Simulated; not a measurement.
Defect: Ba vacancy in BaS (Fm-3m), charge state -2. Calculation: PBE, PAW (plane waves to 420 eV).

Settings: 64 host sites, the relaxed PBE lattice, the Γ point alone, smearing 0.01 eV, spin-restricted, no image-charge correction. Energies are static. Spin-orbit coupling is left out. The charge state is imposed; whether it is stable for some Fermi level was not computed. Forms of the defect that were not tried may lie lower.

Barriers: single points on a 2×2×2 k-point mesh shifted by half a step at the bands' geometries (they differ from the bands' own by up to 0.20 eV, and are uncertain by about as much).

The step: a nearby Ba atom hops onto the vacant site; the atom moves 4.31 Å along (0.00, -0.47, -0.47) of the unit cell; the moving atom starts with neighbours 2 S at 3.15, 2 S at 3.22, 2 S at 3.30 Å and ends with 2 S at 3.14, 2 S at 3.22, 2 S at 3.30 Å.

Problem. Estimate the migration barrier of this step that PBE, PAW returns for this input.

Solution. 1.72 eV, the same both ways. At the saddle the moving atom has neighbours 2 S at 2.85 Å. The saddle point's order was not checked, and it lies on a symmetry element of the cell, where a band can be held.
